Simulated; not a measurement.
Starting structure for the (001) surface of tetragonal HfO2 (a metastable polymorph) in its 1x1 cell (cut with top plane Hf, bottom plane Hf), relaxed from an ideal cut (the real face may reconstruct), outermost plane spacing 1.02 Å in the ideal cut (one of several cuts of this face), with 1 Hf a cell over the bulk's ratio.

```
CELL_PARAMETERS angstrom
      3.60437     0.00000     0.00000
      0.00000     3.60437     0.00000
      0.00000     0.00000    27.00000
ATOMIC_POSITIONS crystal
  Hf 0.50000 0.50000 0.30503
  O  0.00000 0.50000 0.34271
  O  0.50000 0.00000 0.36484
  Hf 0.00000 0.00000 0.40252
  O  0.00000 0.50000 0.44020
  O  0.50000 0.00000 0.46232
  Hf 0.50000 0.50000 0.50000
  O  0.00000 0.50000 0.53768
  O  0.50000 0.00000 0.55980
  Hf 0.00000 0.00000 0.59748
  O  0.00000 0.50000 0.63516
  O  0.50000 0.00000 0.65729
  Hf 0.50000 0.50000 0.69497
```

These are PBE (plane waves to 420 eV, PAW) values and carry that method's errors.

Model: 13-atom slab, Hf5O8, 10.5 Å thick at the start, 7x7x1 mesh, Fermi-Dirac 0.025 eV, dipole correction, all atoms relaxed; start symmetry kept, larger cells not searched; no spin, no spin-orbit, no U.

**Question.** Which atoms move most when this structure relaxes, how far, and what energy is gained?

**Answer.** the energy falls by 0.10 eV. Moves over a fifth of the largest (Å, atoms counted from 1):

| atom | Δx | Δy | Δz |
|---|---|---|---|
| O2 | 0.00 | 0.00 | 0.20 |
| O12 | 0.00 | 0.00 | -0.20 |
| Hf1 | 0.00 | 0.00 | 0.19 |
| Hf13 | 0.00 | 0.00 | -0.19 |
| O5 | 0.00 | 0.00 | 0.12 |
| O9 | 0.00 | 0.00 | -0.12 |
| O6 | 0.00 | 0.00 | -0.07 |
| O8 | 0.00 | 0.00 | 0.07 |
| O3 | 0.00 | 0.00 | -0.05 |
| O11 | 0.00 | 0.00 | 0.05 |
| Hf4 | 0.00 | 0.00 | 0.04 |
| Hf10 | 0.00 | 0.00 | -0.04 |

Path of the relaxation:

```json
[
 {"step": "1", "E − E_final (eV)": "0.104", "largest force component (eV/Å)": "0.957"},
 {"step": "2", "E − E_final (eV)": "0.051", "largest force component (eV/Å)": "0.276"},
 {"step": "3", "E − E_final (eV)": "0.043", "largest force component (eV/Å)": "0.100"},
 {"step": "4", "E − E_final (eV)": "0.037", "largest force component (eV/Å)": "0.091"},
 {"step": "5", "E − E_final (eV)": "0.034", "largest force component (eV/Å)": "0.082"},
 {"step": "7", "E − E_final (eV)": "0.006", "largest force component (eV/Å)": "0.134"},
 {"step": "8", "E − E_final (eV)": "0.000", "largest force component (eV/Å)": "0.020"},
 {"step": "9", "E − E_final (eV)": "0.000", "largest force component (eV/Å)": "0.020"}
]
```
